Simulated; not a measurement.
A periodic model of amorphous Si16Al2O33 on rock-salt TiN (001): Atoms 1 to 72 are the crystal's; the lateral cell is the crystal's, and c was relaxed. No test for moments was run.

```yaml
crystal:
  lattice:
    - [9.00904, 0.00000, 0.00000]
    - [0.00000, 9.00904, 0.00000]
    - [0.00000, 0.00000, 18.81683]
  atoms:
    - { symbol: N, position: [0.99646, 0.99242, 0.01704] }
    - { symbol: N, position: [0.01100, 0.33802, 0.00193] }
    - { symbol: N, position: [0.00226, 0.66426, 0.02008] }
    - { symbol: N, position: [0.33719, 0.99834, 0.01996] }
    - { symbol: N, position: [0.33737, 0.33099, 0.01976] }
    - { symbol: N, position: [0.32773, 0.67358, 0.99288] }
    - { symbol: N, position: [0.66523, 0.99956, 0.02281] }
    - { symbol: N, position: [0.66847, 0.32845, 0.01906] }
    - { symbol: N, position: [0.66933, 0.66260, 0.02054] }
    - { symbol: N, position: [0.16824, 0.16559, 0.12880] }
    - { symbol: N, position: [0.16970, 0.49795, 0.13027] }
    - { symbol: N, position: [0.16916, 0.83000, 0.13126] }
    - { symbol: N, position: [0.50231, 0.16462, 0.13235] }
    - { symbol: N, position: [0.50167, 0.49814, 0.12804] }
    - { symbol: N, position: [0.50165, 0.83076, 0.13108] }
    - { symbol: N, position: [0.83534, 0.16479, 0.13146] }
    - { symbol: N, position: [0.83756, 0.49632, 0.12937] }
    - { symbol: N, position: [0.83514, 0.83005, 0.13209] }
    - { symbol: N, position: [0.00344, 0.99756, 0.24653] }
    - { symbol: N, position: [0.00286, 0.33030, 0.24448] }
    - { symbol: N, position: [0.00259, 0.66370, 0.24675] }
    - { symbol: N, position: [0.33646, 0.99770, 0.24694] }
    - { symbol: N, position: [0.33634, 0.33084, 0.24565] }
    - { symbol: N, position: [0.33750, 0.66415, 0.24553] }
    - { symbol: N, position: [0.67029, 0.99756, 0.24759] }
    - { symbol: N, position: [0.66969, 0.33102, 0.24784] }
    - { symbol: N, position: [0.66986, 0.66397, 0.24554] }
    - { symbol: N, position: [0.17125, 0.16274, 0.35796] }
    - { symbol: N, position: [0.17419, 0.49958, 0.35847] }
    - { symbol: N, position: [0.17720, 0.82784, 0.36634] }
    - { symbol: N, position: [0.50359, 0.16315, 0.36069] }
    - { symbol: N, position: [0.50518, 0.49926, 0.35578] }
    - { symbol: N, position: [0.50545, 0.83271, 0.35880] }
    - { symbol: N, position: [0.83578, 0.16270, 0.36066] }
    - { symbol: N, position: [0.83233, 0.49683, 0.35906] }
    - { symbol: N, position: [0.83562, 0.83114, 0.36000] }
    - { symbol: Ti, position: [0.18840, 0.16681, 0.01975] }
    - { symbol: Ti, position: [0.16883, 0.50192, 0.02479] }
    - { symbol: Ti, position: [0.16736, 0.82809, 0.02394] }
    - { symbol: Ti, position: [0.49961, 0.16423, 0.02797] }
    - { symbol: Ti, position: [0.51360, 0.48296, 0.01385] }
    - { symbol: Ti, position: [0.50745, 0.84357, 0.02443] }
    - { symbol: Ti, position: [0.81362, 0.16358, 0.02518] }
    - { symbol: Ti, position: [0.83814, 0.50446, 0.01982] }
    - { symbol: Ti, position: [0.83082, 0.81965, 0.02546] }
    - { symbol: Ti, position: [0.00206, 0.99745, 0.13532] }
    - { symbol: Ti, position: [0.00320, 0.33053, 0.13576] }
    - { symbol: Ti, position: [0.00260, 0.66398, 0.13421] }
    - { symbol: Ti, position: [0.33268, 0.99713, 0.13488] }
    - { symbol: Ti, position: [0.33662, 0.33405, 0.13494] }
    - { symbol: Ti, position: [0.33785, 0.66400, 0.13842] }
    - { symbol: Ti, position: [0.66958, 0.99635, 0.13612] }
    - { symbol: Ti, position: [0.66958, 0.33430, 0.13536] }
    - { symbol: Ti, position: [0.66828, 0.66079, 0.13326] }
    - { symbol: Ti, position: [0.16881, 0.16444, 0.24389] }
    - { symbol: Ti, position: [0.16880, 0.49762, 0.24410] }
    - { symbol: Ti, position: [0.16883, 0.82926, 0.24335] }
    - { symbol: Ti, position: [0.50348, 0.16612, 0.24432] }
    - { symbol: Ti, position: [0.50271, 0.49566, 0.24251] }
    - { symbol: Ti, position: [0.50279, 0.83192, 0.24185] }
    - { symbol: Ti, position: [0.83709, 0.16492, 0.24277] }
    - { symbol: Ti, position: [0.83701, 0.49510, 0.24291] }
    - { symbol: Ti, position: [0.83897, 0.83105, 0.24388] }
    - { symbol: Ti, position: [0.00085, 0.00313, 0.35360] }
    - { symbol: Ti, position: [0.99639, 0.32117, 0.35325] }
    - { symbol: Ti, position: [0.98339, 0.66054, 0.35432] }
    - { symbol: Ti, position: [0.34158, 0.00357, 0.35108] }
    - { symbol: Ti, position: [0.34141, 0.32469, 0.35272] }
    - { symbol: Ti, position: [0.35406, 0.66516, 0.35037] }
    - { symbol: Ti, position: [0.67153, 0.99571, 0.35229] }
    - { symbol: Ti, position: [0.66814, 0.33524, 0.35619] }
    - { symbol: Ti, position: [0.66962, 0.66561, 0.34982] }
    - { symbol: Si, position: [0.19864, 0.88573, 0.67386] }
    - { symbol: Si, position: [0.13105, 0.77813, 0.45591] }
    - { symbol: Si, position: [0.13238, 0.45709, 0.45247] }
    - { symbol: Si, position: [0.00830, 0.36165, 0.59821] }
    - { symbol: Si, position: [0.98501, 0.29391, 0.90726] }
    - { symbol: Si, position: [0.70567, 0.87172, 0.58903] }
    - { symbol: Si, position: [0.98474, 0.00589, 0.92379] }
    - { symbol: Si, position: [0.45162, 0.35952, 0.52354] }
    - { symbol: Si, position: [0.13675, 0.76915, 0.82498] }
    - { symbol: Si, position: [0.71222, 0.03279, 0.72600] }
    - { symbol: Si, position: [0.99580, 0.02001, 0.55491] }
    - { symbol: Si, position: [0.40751, 0.66258, 0.90771] }
    - { symbol: Si, position: [0.93707, 0.30226, 0.75024] }
    - { symbol: Si, position: [0.85375, 0.55504, 0.82614] }
    - { symbol: Si, position: [0.46496, 0.07667, 0.62494] }
    - { symbol: Si, position: [0.68523, 0.83579, 0.86124] }
    - { symbol: Al, position: [0.68605, 0.51478, 0.55614] }
    - { symbol: Al, position: [0.28819, 0.61309, 0.58053] }
    - { symbol: O, position: [0.26786, 0.72735, 0.65257] }
    - { symbol: O, position: [0.02393, 0.19837, 0.55804] }
    - { symbol: O, position: [0.53833, 0.94138, 0.57864] }
    - { symbol: O, position: [0.70852, 0.70493, 0.55878] }
    - { symbol: O, position: [0.42588, 0.20959, 0.56918] }
    - { symbol: O, position: [0.84461, 0.43054, 0.58849] }
    - { symbol: O, position: [0.11980, 0.14701, 0.91666] }
    - { symbol: O, position: [0.07810, 0.95060, 0.48349] }
    - { symbol: O, position: [0.14631, 0.87962, 0.75695] }
    - { symbol: O, position: [0.81804, 0.43956, 0.76096] }
    - { symbol: O, position: [0.27879, 0.71739, 0.49946] }
    - { symbol: O, position: [0.49635, 0.50835, 0.91057] }
    - { symbol: O, position: [0.03844, 0.30831, 0.82173] }
    - { symbol: O, position: [0.14189, 0.47501, 0.56917] }
    - { symbol: O, position: [0.85851, 0.15200, 0.91113] }
    - { symbol: O, position: [0.74814, 0.88996, 0.67421] }
    - { symbol: O, position: [0.04369, 0.33259, 0.68227] }
    - { symbol: O, position: [0.85319, 0.14235, 0.73921] }
    - { symbol: O, position: [0.05613, 0.93036, 0.62414] }
    - { symbol: O, position: [0.31563, 0.02279, 0.66458] }
    - { symbol: O, position: [0.58234, 0.13079, 0.68650] }
    - { symbol: O, position: [0.00748, 0.64701, 0.81195] }
    - { symbol: O, position: [0.65826, 0.96443, 0.80212] }
    - { symbol: O, position: [0.71836, 0.67435, 0.82612] }
    - { symbol: O, position: [0.87154, 0.45922, 0.90165] }
    - { symbol: O, position: [0.61847, 0.38294, 0.49005] }
    - { symbol: O, position: [0.52536, 0.81320, 0.90501] }
    - { symbol: O, position: [0.29247, 0.68308, 0.84132] }
    - { symbol: O, position: [0.82934, 0.87730, 0.91169] }
    - { symbol: O, position: [0.10385, 0.87280, 0.89539] }
    - { symbol: O, position: [0.81944, 0.98183, 0.54543] }
    - { symbol: O, position: [0.46111, 0.50604, 0.57880] }
    - { symbol: O, position: [0.31520, 0.38037, 0.46610] }
```

Method: PBE, scalar-relativistic without spin-orbit coupling (plane waves to 420 eV, PAW).

The film was packed at random, melted and quenched on the CHGNet potential while the crystal's atoms were held, annealed with the faces free, and all was then relaxed with DFT. O and N atoms were pushed apart under 1.9 Å during the dynamics, to hinder bonds among them. The hot cell started wider than the set density and was brought back towards it in steps. It is the lowest in DFT energy of 8 quenches. It is a model cell: composition and starting density were chosen by hand. No dispersion term was used.

Cut-offs for bonds: N-N 1.70 Å, N-Ti 2.84 Å, N-Si 2.02 Å, N-Al 2.30 Å, N-O 1.64 Å, Ti-Ti 3.12 Å, Ti-Si 2.78 Å, Ti-Al 2.89 Å, Ti-O 2.49 Å, Si-Si 2.60 Å, Si-Al 2.55 Å, Si-O 2.00 Å, Al-Al 2.66 Å, Al-O 2.24 Å, O-O 1.58 Å. Two cations that share two anions don't count as bonded, nor two that share one unless they lie closer than Ti-Ti 3.04 Å, Ti-Si 2.71 Å, Ti-Al 2.81 Å, Si-Si 2.38 Å, Si-Al 2.48 Å, Al-Al 2.59 Å.

Question: Which bonds join crystal and film, and how many per nm² of interface (two interfaces a cell)?

Answer: Ti-O: 7 (4.3 per nm²), N-Si: 5 (3.1 per nm²), Ti-Si: 2 (1.2 per nm²).

Question: Give the coordination and bond lengths of the film's atoms.

Answer: 
```yaml
Mean coordination of Si by anions: 3.94 (1 with 2, 1 with 3, 12 with 4, 2 with 5); 2 close contacts or bonds to cations besides
Mean coordination of Al by anions: 4.00 (2 with 4)
Mean coordination of O: 2.21 (26 with 2, 7 with 3)
Mean Si-O bond: 1.659 Å (spread 0.053 Å, 58 counted)
Mean Al-O bond: 1.814 Å (spread 0.108 Å, 8 counted)
Bond angle at Si: mean 108.1°, spread 14.8°
Bond angle at Al: mean 109.6°, spread 14.8°
Bond angle at O: mean 126.3°, spread 22.1°
```

Question: How many Si atoms have 0, 1, 2, 3 and 4 or more oxygen neighbours?

Answer: 1: 1, 2: 1, 3: 1, 4: 13.
